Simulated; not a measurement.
Base system: C in the diamond structure (space group Fd-3m, No. 227; a = 3.572 Å). Axes: x, y, z lie along the cube axes.

Calculations: PBE/PAW, scalar-relativistic without spin-orbit coupling, earlier PAW set.

Before the change:

```
Item                                 Value
---------------------  -------------------
Valence-band top at Γ  0.00, 0.00, 0.00 eV
Band gap                           4.13 eV
Smallest direct gap                5.58 eV
```

One thing is altered: biaxial strain +1.13 %, plane normal [111], relaxed out of plane (Cartesian); in-plane vectors clamped, the third vector and the atoms free.

Question: Predict the new valence-band top at Γ.

Answer: The valence-band top at Γ (three highest levels, from the VBM) goes from 0.00, 0.00, 0.00 eV to 0.00, -0.02, -0.02 eV.

Question: Predict the new band gap.

Answer: The band gap falls by 0.06 eV (4.13 eV → 4.07 eV).

Question: Estimate the effect on the smallest direct gap.

Answer: The smallest direct gap falls by 0.18 eV (5.58 eV → 5.40 eV).

Question: How does this affect the out-of-plane strain?

Answer: The out-of-plane strain amounts to -0.11 %.

Stability against distortions was not tested.
